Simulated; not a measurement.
Cell and atoms of molten Si$_{24}$O$_{49}$Li$_{2}$: The frame is taken from the liquid, at a set temperature of 3500 K (mean kinetic temperature of the stretch 3708 K), run with the CHGNet potential and a short-range wall. O atoms were pushed apart under 1.9 Å during the dynamics, to hinder bonds among them. The volume is set by the preparation, not predicted. It is a model cell: composition and starting density were chosen by hand, and all elements were melted together. The stretch lasted under a few ps.

```xyz
75
Lattice="10.3585 0.0000 0.0000 0.0000 10.3585 0.0000 0.0000 0.0000 10.3585" Properties=species:S:1:pos:R:3 pbc="T T T"
Si     1.6763     1.6115     0.5654
Si     1.1305    10.3534     4.9038
Si     6.7366     2.5387     6.3110
Si     7.8393     9.5340     2.2871
Si     4.0297     8.4530    10.3247
Si     0.1782     5.6545     4.9269
Si     4.3183     0.0486     5.3150
Si     4.5513     5.5759     0.2233
Si     7.2029     4.6844     1.3638
Si     5.0649     8.5464     3.1423
Si     7.9414     2.3297     3.3128
Si     1.6971     4.6227     0.5220
Si     6.0226     3.1314     9.4651
Si    10.0026     5.7211     2.0547
Si     9.7066     9.5174     7.4507
Si     0.6982     1.5559     2.8673
Si     2.5555     5.2699     6.7591
Si     7.3248     5.1581     6.6377
Si     4.2095     1.0653    10.1420
Si     1.2173     7.4590     9.2706
Si     4.9734     7.1575     5.9651
Si     2.6459     2.7820     8.7500
Si     9.9984     8.1892     3.4516
Si     9.1708     6.7551     7.6987
O      2.8119     5.2013     1.4618
O      4.8451     7.0221     9.7742
O     10.1397    10.0812     5.8959
O      2.8904     3.4304     7.3014
O      5.5484     5.2746     1.8495
O      7.3849     0.9460     2.8429
O      4.4615    10.0945     3.6470
O      8.6932     8.1526     6.9568
O      9.9725     5.1650     3.4979
O      0.1221     7.0919     2.3012
O      1.6801     1.4629     9.3217
O      9.7958     2.1371     3.2335
O      8.6765     9.0595     3.6231
O      4.2088     1.8750     8.6860
O      0.9090     9.2284     3.7526
O      4.8585     4.4085     9.3928
O      2.7800    10.1698     5.7390
O      7.3941     3.0305     4.8614
O      5.0478     8.9830     6.3252
O      9.1765     0.6295     8.1732
O      6.3796     6.9457     6.7430
O      1.5754     1.4665     4.3353
O      8.1850     5.5021     8.1695
O      6.6233     8.3818     2.5682
O      4.9067     9.8798     9.8094
O      8.2730     9.3242     0.5161
O      1.6907     6.2465    10.2161
O      0.1143     4.7198     0.9204
O      5.4916     1.8255     0.2870
O     10.0494     6.8398     9.0309
O      6.9498     3.8122    10.1571
O      8.3524     5.7806     1.7456
O      0.7201     0.3206     1.5612
O      2.4463     4.0175     9.5299
O      0.5495     8.6598     8.0550
O      2.2542     8.8597    10.0888
O      1.3583     4.8681     5.3426
O      8.9924     5.2972     6.0872
O      5.5090     1.3543     5.3226
O      1.2319     2.6985     1.7946
O      3.9800     5.9621     6.4559
O      6.6372     2.4078     8.0779
O      4.1889     7.9306     1.7174
O      1.5829     6.2910     7.5371
O      3.2079     1.2873     1.3465
O      6.2334     4.0768     6.7897
O      7.3172     3.3377     2.2450
O      0.0514     7.1987     4.7512
O      4.9551     7.3088     4.4184
Li     9.4818     0.5195    10.0085
Li     8.8427     6.9979     0.1009
```

The numbers are results of PBE, scalar-relativistic without spin-orbit coupling (plane waves to 420 eV, PAW), not measurements. Sampling: the zone centre alone; Fermi-Dirac width 0.1 eV; no spin polarisation.

**Question.** What static pressure (without the ions' kinetic part) does the frame have on this sampling and cutoff?

**Answer.** -31.9 kbar

**Question.** What forces act on the atoms?

**Answer.** 
```csv
atom,Fx,Fy,Fz
Si1,0.91,-4.52,6.93
Si2,1.94,-1.77,4.27
Si3,-4.82,-2.49,0.89
Si4,-2.09,1.04,-3.89
Si5,-0.58,0.87,2.53
Si6,-6.75,0.73,-0.91
Si7,3.40,-2.59,1.18
Si8,0.43,-1.23,3.24
Si9,-4.58,-1.39,-0.02
Si10,-1.42,-1.58,-0.73
Si11,1.86,0.08,1.37
Si12,0.66,4.27,-0.87
Si13,-14.18,-11.95,-8.67
Si14,-3.46,-5.83,-0.60
Si15,-1.06,3.78,-0.80
Si16,7.05,-3.61,-2.58
Si17,-1.90,-2.32,-0.27
Si18,2.60,7.12,2.67
Si19,2.72,-2.29,2.14
Si20,1.56,2.04,-2.81
Si21,1.38,5.01,2.18
Si22,4.20,-6.11,-6.76
Si23,4.17,-0.05,2.93
Si24,-1.69,-0.57,-1.31
O25,4.30,-1.15,0.85
O26,-1.93,0.20,0.68
O27,2.25,0.62,-0.82
O28,-1.46,3.20,-2.49
O29,1.92,-0.10,-5.00
O30,0.52,-4.40,-0.83
O31,1.00,-2.76,0.04
O32,0.95,-0.46,1.45
O33,-0.03,-3.40,2.11
O34,1.46,8.38,-1.06
O35,-0.41,1.79,-0.52
O36,-12.46,3.71,3.15
O37,0.80,-0.30,-0.79
O38,-4.71,0.74,0.52
O39,0.08,0.45,-1.08
O40,-0.61,0.94,1.10
O41,-2.95,0.57,-0.70
O42,2.11,-1.54,-0.78
O43,-1.77,0.21,-1.55
O44,0.97,-3.68,-0.68
O45,1.93,-4.52,-0.92
O46,-1.60,-0.42,-2.56
O47,-1.76,0.81,-0.31
O48,-0.78,2.16,0.25
O49,-3.28,-1.84,1.45
O50,0.00,0.50,5.17
O51,-0.16,1.12,-1.07
O52,0.10,-0.96,-0.91
O53,2.83,3.36,-0.57
O54,-2.06,-1.04,2.28
O55,16.33,11.95,12.73
O56,-0.71,0.24,-2.07
O57,0.45,3.42,-0.68
O58,-3.42,3.60,5.68
O59,2.62,0.18,1.64
O60,2.02,-3.34,-1.40
O61,6.63,-2.24,3.69
O62,1.07,1.09,-1.85
O63,0.21,0.64,2.64
O64,1.43,1.62,-3.10
O65,-0.98,-0.73,-0.27
O66,0.90,-1.93,-0.94
O67,0.39,2.34,-0.29
O68,0.42,-0.03,0.57
O69,-0.38,-0.29,-5.93
O70,-1.05,0.27,-2.70
O71,1.24,0.95,0.46
O72,-0.69,2.18,0.58
O73,-0.37,1.15,-5.22
Li74,-0.95,-0.89,-0.10
Li75,-0.78,1.01,0.03
```
(forces in eV/Å)
